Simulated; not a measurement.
```
CELL_PARAMETERS angstrom
     26.79742     0.00000     0.00000
     12.84043    18.94864    -0.96697
      0.00000     0.00000     3.86787
ATOMIC_POSITIONS crystal
  Si 0.12248 0.00779 0.51103
  Si 0.06366 0.13171 0.55372
  Si 0.12602 0.17448 0.55426
  Si 0.06606 0.29923 0.58245
  Si 0.99689 0.00842 0.03042
  Si 0.93787 0.13219 0.07416
  Si 0.00267 0.17161 0.06692
  Si 0.94356 0.29519 0.10295
  Si 0.00445 0.33977 0.09186
  Si 0.94290 0.46449 0.10363
  Si 0.88290 0.33458 0.61631
  Si 0.82300 0.45792 0.64387
  Si 0.37160 0.00714 0.51198
  Si 0.31244 0.13264 0.55050
  Si 0.37615 0.17397 0.58450
  Si 0.31639 0.30010 0.61022
  Si 0.24644 0.00790 0.00357
  Si 0.18747 0.13307 0.04344
  Si 0.25070 0.17520 0.05932
  Si 0.19085 0.30082 0.08656
  Si 0.25402 0.34349 0.11403
  Si 0.19344 0.46985 0.13307
  Si 0.12886 0.34161 0.59313
  Si 0.06740 0.46657 0.60465
  Si 0.13039 0.50903 0.62863
  Si 0.06166 0.63217 0.57435
  Si 0.11064 0.68602 0.46610
  Si 0.05220 0.80734 0.50479
  Si 0.00493 0.50744 0.10783
  Si 0.93797 0.63165 0.07900
  Si 0.99926 0.67450 0.07752
  Si 0.93350 0.79914 0.05211
  Si 0.99148 0.84660 0.01934
  Si 0.93158 0.96993 0.04692
  Si 0.87158 0.84002 0.55959
  Si 0.81003 0.96475 0.57138
  Si 0.62362 0.00369 0.57666
  Si 0.56378 0.12932 0.60389
  Si 0.62702 0.17144 0.61980
  Si 0.56804 0.29661 0.65966
  Si 0.49809 0.00442 0.05300
  Si 0.43832 0.13055 0.07871
  Si 0.50204 0.17187 0.11271
  Si 0.44288 0.29737 0.15123
  Si 0.50672 0.33866 0.17180
  Si 0.44866 0.46361 0.22385
  Si 0.38112 0.34012 0.66115
  Si 0.32244 0.46548 0.71188
  Si 0.38734 0.50628 0.73767
  Si 0.33561 0.63113 0.83044
  Si 0.35621 0.67370 0.34535
  Si 0.30248 0.79872 0.42922
  Si 0.26023 0.50763 0.22305
  Si 0.21152 0.63157 0.33412
  Si 0.23317 0.67419 0.85157
  Si 0.17805 0.79947 0.94395
  Si 0.24156 0.84088 0.94515
  Si 0.18346 0.96559 0.99668
  Si 0.11738 0.84445 0.46403
  Si 0.05811 0.96818 0.51445
  Si 0.87092 0.00932 0.56028
  Si 0.81181 0.13290 0.59632
  Si 0.87661 0.17232 0.58908
  Si 0.81759 0.29609 0.63281
  Si 0.74842 0.00527 0.08079
  Si 0.68846 0.13003 0.10898
  Si 0.75082 0.17281 0.10951
  Si 0.69200 0.29673 0.15220
  Si 0.75637 0.33634 0.14878
  Si 0.69710 0.46007 0.19919
  Si 0.63102 0.33893 0.66655
  Si 0.57292 0.46364 0.71808
  Si 0.63643 0.50504 0.71927
  Si 0.58131 0.63032 0.81166
  Si 0.60295 0.67295 0.32911
  Si 0.55425 0.79688 0.44017
  Si 0.51200 0.50579 0.23401
  Si 0.45827 0.63082 0.31790
  Si 0.47887 0.67338 0.83281
  Si 0.42714 0.79823 0.92557
  Si 0.49204 0.83904 0.95134
  Si 0.43336 0.96439 0.00206
  Si 0.36582 0.84090 0.43938
  Si 0.30777 0.96586 0.49143
  Si 0.88098 0.50538 0.61112
  Si 0.81522 0.63001 0.58570
  Si 0.87651 0.67287 0.58422
  Si 0.80955 0.79707 0.55540
  Si 0.76228 0.49717 0.15843
  Si 0.70384 0.61849 0.19717
  Si 0.75282 0.67234 0.08887
  Si 0.68409 0.79548 0.03460
  Si 0.74708 0.83794 0.05857
  Si 0.68561 0.96290 0.07009
  Si 0.62104 0.83466 0.53016
  Si 0.56046 0.96103 0.54919
```

Relaxed with PBE.

Problem. Which line defects does this cell hold, and where do they run?

Solution. Si (diamond structure), 30 degree partial dipole on the glide set: two lines along the third cell vector, Burgers vector (1.12, 0.00, 1.93) Å and its opposite, glide plane {111}, near (x, y) = (28, 14) Å and (12, 11) Å.
